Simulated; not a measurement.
Defect migration in RbAlF4 (P4/mbm): Rb vacancy, charge state -1. Level of theory: PBE, PAW (plane waves to 420 eV).

Cell of 96 host sites held at the relaxed PBE lattice; the Γ point alone; Fermi-Dirac width 0.01 eV, spin-restricted; finite-size errors left in. Energies are static. The charge state is imposed; whether it is stable for some Fermi level was not computed. Forms of the defect that were not tried may lie lower.

Barriers: single points on a 2×2×2 k-point mesh shifted by half a step at the bands' geometries.

Relaxed starting cell (atoms counted from 1):

```
CELL_PARAMETERS angstrom
     10.44616     0.00000     0.00000
      0.00000    10.44616     0.00000
      0.00000     0.00000    12.83339
ATOMIC_POSITIONS crystal
  Rb 0.24954 0.00024 0.75048
  Rb 0.24953 0.50026 0.24963
  Rb 0.24955 0.50024 0.74937
  Rb 0.74956 0.00026 0.24960
  Rb 0.74955 0.00025 0.74937
  Rb 0.74950 0.50024 0.25057
  Rb 0.74951 0.50027 0.75044
  Rb 0.01869 0.23108 0.25017
  Rb 0.99935 0.25048 0.75028
  Rb 0.01939 0.77014 0.24994
  Rb 0.99919 0.74989 0.74989
  Rb 0.47962 0.23037 0.24997
  Rb 0.49992 0.25061 0.74982
  Rb 0.48031 0.76948 0.25014
  Rb 0.49974 0.75009 0.75031
  Al 0.24931 0.25022 0.99852
  Al 0.24931 0.25026 0.50157
  Al 0.24974 0.75023 0.99842
  Al 0.24979 0.75032 0.50143
  Al 0.74946 0.25031 0.99864
  Al 0.74951 0.25037 0.50155
  Al 0.74957 0.75014 0.99854
  Al 0.74961 0.75019 0.50141
  Al 0.99953 0.00044 0.99846
  Al 0.99958 0.00051 0.50150
  Al 0.99944 0.50027 0.99855
  Al 0.99947 0.50035 0.50146
  Al 0.49952 0.00001 0.99851
  Al 0.49953 0.00006 0.50153
  Al 0.49960 0.50017 0.99860
  Al 0.49964 0.50022 0.50149
  F  0.24884 0.26034 0.13561
  F  0.24995 0.24559 0.64073
  F  0.25015 0.73989 0.13549
  F  0.24926 0.75472 0.64059
  F  0.74994 0.24614 0.13668
  F  0.74968 0.25482 0.64095
  F  0.74922 0.75416 0.13658
  F  0.74966 0.74552 0.64079
  F  0.24916 0.26144 0.36453
  F  0.25028 0.24655 0.85934
  F  0.24982 0.73939 0.36437
  F  0.24883 0.75407 0.85924
  F  0.74939 0.24570 0.36354
  F  0.74906 0.25423 0.85925
  F  0.74950 0.75507 0.36340
  F  0.74983 0.74641 0.85913
  F  0.98855 0.00058 0.36445
  F  0.00326 0.99951 0.85928
  F  0.00424 0.50006 0.36344
  F  0.99555 0.50042 0.85914
  F  0.51068 0.99997 0.36449
  F  0.49580 0.00096 0.85933
  F  0.49491 0.49992 0.36347
  F  0.50344 0.49966 0.85920
  F  0.98933 0.00091 0.13554
  F  0.00408 0.99992 0.64066
  F  0.00358 0.50008 0.13658
  F  0.99488 0.50056 0.64084
  F  0.50972 0.99958 0.13560
  F  0.49492 0.00064 0.64069
  F  0.49549 0.50078 0.13664
  F  0.50415 0.50055 0.64088
  F  0.10714 0.35866 0.99327
  F  0.10724 0.35881 0.50722
  F  0.10806 0.85876 0.00088
  F  0.10816 0.85888 0.49887
  F  0.60766 0.35838 0.99996
  F  0.60775 0.35847 0.50043
  F  0.60795 0.85784 0.99325
  F  0.60808 0.85797 0.50709
  F  0.39099 0.14168 0.00093
  F  0.39097 0.14171 0.49881
  F  0.39191 0.64179 0.99307
  F  0.39187 0.64176 0.50677
  F  0.89107 0.14260 0.99317
  F  0.89105 0.14261 0.50695
  F  0.89137 0.64208 0.99960
  F  0.89138 0.64211 0.49991
  F  0.14000 0.10975 0.00034
  F  0.13989 0.10994 0.49873
  F  0.14091 0.60826 0.99275
  F  0.14088 0.60841 0.50776
  F  0.64149 0.10884 0.99301
  F  0.64143 0.10897 0.50803
  F  0.64176 0.60799 0.99999
  F  0.64174 0.60809 0.49904
  F  0.35812 0.39219 0.99309
  F  0.35824 0.39215 0.50809
  F  0.35906 0.89069 0.00040
  F  0.35922 0.89065 0.49869
  F  0.85729 0.39245 0.00019
  F  0.85737 0.39247 0.49928
  F  0.85758 0.89160 0.99294
  F  0.85768 0.89159 0.50790
```
Cell charge -1.

End state 1 differs by these moves (Å; atoms that move under 0.08 Å are left out):

```json
[
 {"atom": "2", "element": "Rb", "Δx": "0.20", "Δy": "0.20", "Δz": "0.00"},
 {"atom": "4", "element": "Rb", "Δx": "-0.20", "Δy": "-0.20", "Δz": "0.00"},
 {"atom": "6", "element": "Rb", "Δx": "-0.21", "Δy": "0.21", "Δz": "-0.01"},
 {"atom": "8", "element": "Rb", "Δx": "-0.20", "Δy": "0.20", "Δz": "-0.01"},
 {"atom": "10", "element": "Rb", "Δx": "-0.21", "Δy": "-0.21", "Δz": "0.01"},
 {"atom": "12", "element": "Rb", "Δx": "0.21", "Δy": "0.21", "Δz": "0.01"},
 {"atom": "14", "element": "Rb", "Δx": "-2.20", "Δy": "2.20", "Δz": "0.00"},
 {"atom": "32", "element": "F", "Δx": "0.05", "Δy": "-0.11", "Δz": "0.01"},
 {"atom": "34", "element": "F", "Δx": "-0.12", "Δy": "0.11", "Δz": "0.00"},
 {"atom": "38", "element": "F", "Δx": "0.12", "Δy": "-0.04", "Δz": "-0.01"},
 {"atom": "40", "element": "F", "Δx": "0.05", "Δy": "-0.11", "Δz": "-0.02"},
 {"atom": "42", "element": "F", "Δx": "-0.11", "Δy": "0.11", "Δz": "0.00"},
 {"atom": "46", "element": "F", "Δx": "0.11", "Δy": "-0.04", "Δz": "0.01"},
 {"atom": "48", "element": "F", "Δx": "0.11", "Δy": "-0.04", "Δz": "-0.01"},
 {"atom": "52", "element": "F", "Δx": "-0.11", "Δy": "0.11", "Δz": "0.00"},
 {"atom": "54", "element": "F", "Δx": "0.04", "Δy": "-0.10", "Δz": "0.01"},
 {"atom": "56", "element": "F", "Δx": "0.11", "Δy": "-0.05", "Δz": "0.01"},
 {"atom": "60", "element": "F", "Δx": "-0.10", "Δy": "0.12", "Δz": "0.00"},
 {"atom": "62", "element": "F", "Δx": "0.04", "Δy": "-0.12", "Δz": "-0.01"},
 {"atom": "64", "element": "F", "Δx": "0.00", "Δy": "-0.01", "Δz": "0.10"},
 {"atom": "65", "element": "F", "Δx": "0.00", "Δy": "-0.01", "Δz": "-0.09"},
 {"atom": "66", "element": "F", "Δx": "0.00", "Δy": "0.00", "Δz": "-0.11"},
 {"atom": "67", "element": "F", "Δx": "-0.01", "Δy": "0.00", "Δz": "0.10"},
 {"atom": "68", "element": "F", "Δx": "0.01", "Δy": "0.00", "Δz": "-0.10"},
 {"atom": "69", "element": "F", "Δx": "0.00", "Δy": "0.00", "Δz": "0.09"},
 {"atom": "70", "element": "F", "Δx": "0.01", "Δy": "0.02", "Δz": "0.10"},
 {"atom": "71", "element": "F", "Δx": "0.01", "Δy": "0.02", "Δz": "-0.10"},
 {"atom": "72", "element": "F", "Δx": "0.00", "Δy": "0.01", "Δz": "-0.11"},
 {"atom": "73", "element": "F", "Δx": "0.00", "Δy": "0.01", "Δz": "0.11"},
 {"atom": "74", "element": "F", "Δx": "-0.02", "Δy": "-0.01", "Δz": "0.11"},
 {"atom": "75", "element": "F", "Δx": "-0.02", "Δy": "-0.01", "Δz": "-0.09"},
 {"atom": "76", "element": "F", "Δx": "0.01", "Δy": "0.00", "Δz": "0.10"},
 {"atom": "77", "element": "F", "Δx": "0.01", "Δy": "0.00", "Δz": "-0.09"},
 {"atom": "78", "element": "F", "Δx": "0.00", "Δy": "0.00", "Δz": "-0.09"},
 {"atom": "79", "element": "F", "Δx": "0.00", "Δy": "0.00", "Δz": "0.09"}
]
```

Q: What forward and backward barriers to end state 1 does PBE, PAW give?

A: forward 0.38 eV, backward 0.38 eV; at the saddle point atom 14 has neighbours 4 F at 2.62, 2 F at 3.02 Å. The saddle point's order was not checked, and it lies on a symmetry element of the cell, where a band can be held.
